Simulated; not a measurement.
## Input and output of a self-consistent single point for HfIN (R-3m, 6 atoms in the cell) (unnamed code)

Method: PBEsol, PAW files made with PBE (plane waves; the unnamed code).

The input file:

Unnamed-code input:
```yaml
crystal:
  lattice:
    - [1.846380, 1.066008, 10.778650]
    - [-1.846380, 1.066008, 10.778650]
    - [0.000000, -2.132016, 10.778650]
  atoms:
    - { symbol: Hf, position: [0.794410, 0.794410, 0.794410] }
    - { symbol: Hf, position: [0.205590, 0.205590, 0.205590] }
    - { symbol: I, position: [0.393047, 0.393047, 0.393047] }
    - { symbol: I, position: [0.606953, 0.606953, 0.606953] }
    - { symbol: N, position: [0.139943, 0.139943, 0.139943] }
    - { symbol: N, position: [0.860057, 0.860057, 0.860057] }
basis:
  ecutwfc: 30.9 Ry
kpoints:
  mp_grid:
    grid: [5, 5, 5]
hamiltonian:
  xc: pbesol
  pseudopotentials:
    paw: { folder: ./paw }
    kind: paw
scf:
  occupations:
    method: fermi_dirac
    width: 0.0015 Ry
output:
  forces: true
  eigenvalues: true
  stress: true
```

Log, with long lists cut:

```
WARN dft: RAYON_NUM_THREADS=1 ignored (pool sized by the plan → 1); use --threads N
basis.fft_grid_basis auto: the FFT boxes are laid along the combinations [[1, 0, -1], [0, 1, -1], [0, 0, 1]] of the cell's own vectors, 3.693, 3.693 and 10.987 …
Pseudopotentials: kind: paw
Pseudopotential: Hf, paw, valence charge 26
Pseudopotential: I, paw, valence charge 17
Pseudopotential: N, paw, valence charge 5
Crystal: 6 atoms, lattice volume = 127.291 Å³
Basis set: ecut = 420.4159175005146 eV, 2503 PW (Γ), FFT grids on a1−a3, a2−a3, a3, exchange–correlation on 50×50×150 points (8 copies of the dense FFT grid, shifted against one another)
Bands: 58, of which v1, the nominal top of the filled ones, is band 48 counted from 1 (47 counted from 0)
Symmetry: 12 space group operations
Space group: R-3m (ITA 166), of the structure as read, at distance tolerance 5.0e-5 Å
k-points: 19 of 125
PAW frozen core: Hf, regenerated for the run's functional, and the local potential with it
PAW frozen core: I, regenerated for the run's functional, and the local potential with it
PAW frozen core: N, regenerated for the run's functional, and the local potential with it
Initial density: superposition of atomic densities (chi_scale 0.1, normalization cell, long waves of neutral atoms (reshape's long-wave potential 2.31 eV rms, cloud 3.14 Å wide))
Initial wavefunctions: pseudopotential atomic-orbital guess
Eigensolver: davidson
Functional: x = pbesol(κ = 0.804, μ = 0.12345679012345678), c = pbesol(β = 0.046)
SCF iter   1: F=—  HF=-46853.251926 eV  |F-HF|=—  |Δ(HF+E_count)|=         —  Δρ=1.72e-1  dr2=3.55e2  ethr=3.10e-3  ⟨swp⟩=6.3  Hψ=3734  notcnv=0
all-band conjugate gradients solve this SCF's bands
preconditioner: auto → LDOS
SCF iter   2: F=—  HF=-46832.044140 eV  |F-HF|=—  |Δ(HF+E_count)|=    2.12e1  Δρ=9.01e-2  dr2=3.25e1  ethr=3.10e-3  ⟨swp⟩=4.9  Hψ=2660  notcnv=0  defer=71
SCF iter   3: F=—  HF=-46831.378899 eV  |F-HF|=—  |Δ(HF+E_count)|=   6.65e-1  Δρ=7.70e-2  dr2=1.11e1  ethr=3.10e-3  ⟨swp⟩=3.6  Hψ=2889  notcnv=0  defer=69
SCF iter   4: F=—  HF=-46828.434277 eV  |F-HF|=—  |Δ(HF+E_count)|=    2.94e0  Δρ=2.27e-2  dr2=7.56e-1  ethr=3.10e-3  ⟨swp⟩=3.3  Hψ=2738  notcnv=0  defer=70
SCF iter   5: F=—  HF=-46828.202486 eV  |F-HF|=—  |Δ(HF+E_count)|=   2.32e-1  Δρ=1.17e-2  dr2=1.76e-1  ethr=7.88e-4  ⟨swp⟩=3.8  Hψ=2255  notcnv=0  defer=73
SCF iter   6: F=—  HF=-46828.158714 eV  |F-HF|=—  |Δ(HF+E_count)|=   4.38e-2  Δρ=4.85e-3  dr2=5.48e-2  ethr=1.83e-4  ⟨swp⟩=3.2  Hψ=1953  notcnv=0  defer=74
SCF iter   7: F=—  HF=-46828.148516 eV  |F-HF|=—  |Δ(HF+E_count)|=   1.02e-2  Δρ=1.27e-3  dr2=3.24e-3  ethr=5.71e-5  ⟨swp⟩=3.8  Hψ=1757  notcnv=0  defer=71
SCF iter   8: F=—  HF=-46828.147784 eV  |F-HF|=—  |Δ(HF+E_count)|=   7.32e-4  Δρ=4.18e-4  dr2=2.93e-4  ethr=3.37e-6  ⟨swp⟩=2.3  Hψ=1828  notcnv=0  defer=71
SCF iter   9: F=—  HF=-46828.147776 eV  |F-HF|=—  |Δ(HF+E_count)|=   7.38e-6  Δρ=1.04e-4  dr2=1.17e-5  ethr=3.05e-7  ⟨swp⟩=2.0  Hψ=1210  notcnv=0  defer=71
SCF iter  10: F=—  HF=-46828.147741 eV  |F-HF|=—  |Δ(HF+E_count)|=   3.50e-5  Δρ=2.22e-5  dr2=1.85e-6  ethr=1.22e-8  ⟨swp⟩=2.1  Hψ=1710  notcnv=0  defer=71
SCF iter  11: F=—  HF=-46828.147741 eV  |F-HF|=—  |Δ(HF+E_count)|=   1.54e-7  Δρ=1.01e-5  dr2=3.54e-7  ethr=1.93e-9  ⟨swp⟩=2.1  Hψ=1598  notcnv=0  defer=71
SCF iter  12: F=-46828.147741 eV  HF=-46828.147741 eV  |F-HF|=1.13e-8  |Δ(HF+E_count)|=   4.12e-8  Δρ=3.24e-6  dr2=1.79e-8  ethr=1.04e-10  ⟨swp⟩=14.5  Hψ=6386  notcnv=0
SCF 1 converged in 12 iterations: F = -46828.147741 eV  dr2 = 1.79e-8
SCF converged after 12 iterations
Free energy (F): -46828.147741 eV
Harris-Foulkes:  -46828.147741 eV  (|F-HF|=1.13e-8)
Internal energy: -46828.147741 eV  (E = F + TS)
E sigma→0 (E₀):  -46828.147741 eV
Fermi energy:    12.071869 eV
--- Per-component energies (eV) ---
  E_band       = -921.092615
  E_kinetic    = 1388.520727
  E_local      = -25861.968455  (includes V_loc(G=0)·N_el)
  E_nonlocal   = 442.391588
  E_hartree    = 12407.559243
  E_xc         = -861.273728
  E_vxc        = -881.032662  (∫ρ·V_xc dr)
  E_paw        = -24807.937658  (= ΣΔE_a)
  E_vpaw       = -824.130695  (= ΣTr[D̂ρ^β])
  E_aug_tail   = -0.003134  (compensation charges beyond the density's cutoff)
  E_ewald      = -9538.818903
  E_core_change = 3.382582  (= ΣΔE_core)
  E_smearing   = -0.000000  (= −TS)
  E_closure    = -0.000000  (closes the sum)
  Σ components = -46828.147741   (vs F -46828.147741, Δ=0.00e0)
--- Forces (eV/Å), atoms counted from 1 ---
  atom   1  Hf    -0.00000000     0.00000000    -0.05867191
  atom   2  Hf     0.00000000    -0.00000000     0.05867191
  atom   3  I     -0.00000000     0.00000000     0.18062090
  atom   4  I      0.00000000    -0.00000000    -0.18062090
  atom   5  N      0.00000000    -0.00000000    -0.10685348
  atom   6  N     -0.00000000     0.00000000     0.10685348
  max |Σ_I F_I| component: 5.55e-17 eV/Å
--- Stress (GPa, compression-positive) ---
       -1.927708       0.000000       0.000000
        0.000000      -1.927708       0.000000
        0.000000       0.000000      -1.378675
  P = ⅓ Tr σ = -1.7447 GPa (-17.447 kbar)
  The stress holds the Pulay correction. Without it, at fixed plane waves, as pw.x and ABINIT print it: P = -1.8841 GPa
--- Band table (eV; the first three rows and the last of 19) ---
  k-point 0: bands = ["-50.5715", "-50.5502", "-33.1450", "-33.1448", "-33.1308", "-33.1308", "-33.1308", "-33.1308", "-33.0906", "-33.0906", "-33.0906", "-33.0906", "-19.4466", "-19.2120", "-19.2120", "-19.1379", "-19.1379", "-19.1162", "-3.4899", [...]
  k-point 1: bands = ["-50.5677", "-50.5500", "-33.1442", "-33.1440", "-33.1314", "-33.1313", "-33.1310", "-33.1309", "-33.0905", "-33.0905", "-33.0889", "-33.0889", "-19.4399", "-19.3091", "-19.2341", "-19.1859", "-19.1479", "-19.1065", "-3.1067", [...]
  k-point 2: bands = ["-50.5603", "-50.5509", "-33.1429", "-33.1428", "-33.1323", "-33.1322", "-33.1313", "-33.1311", "-33.0903", "-33.0903", "-33.0863", "-33.0863", "-19.4628", "-19.4400", "-19.2681", "-19.2080", "-19.1656", "-19.1326", "-2.4314", [...]
  k-point 18: bands = ["-50.5677", "-50.5500", "-33.1441", "-33.1440", "-33.1314", "-33.1313", "-33.1310", "-33.1309", "-33.0905", "-33.0905", "-33.0889", "-33.0889", "-19.4399", "-19.3091", "-19.2341", "-19.1859", "-19.1479", "-19.1065", "-3.1025", [...]
```

The run converged in 12 iterations.

The starting cell comes from a database of computed structures (which also holds hypothetical and non-ambient phases and stackings), without a prior relaxation at this level. Spin-orbit coupling is off. The unnamed code's pressure includes its estimate of the finite-basis (Pulay) stress. A band gap taken from the levels on this 5×5×5 mesh would be too large: another mesh or the band path of this cell gives a smaller one.
